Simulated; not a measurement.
Terminations of the (111) face of C54 TiSi2 against the chemical potential of Si. Δμ(Si) runs from -0.84 eV (Ti-rich) to 0 (Si-rich), a span set by the bulk's formation energy; reservoirs: silicon, hcp Ti. Values are surface energies in J/m², without vibrational terms. Labels give the top and bottom planes; other terminations than these are not in the comparison.

Method: PBE (plane waves to 420 eV, PAW).

```csv
Δμ(Si) (eV),Ti / Ti (stoichiometric),Si / Si (excess 2 Si)
-0.84,2.15,2.41
-0.67,2.15,2.29
-0.50,2.15,2.17
-0.34,2.15,2.05
-0.17,2.15,1.94
0.00,2.15,1.82
```
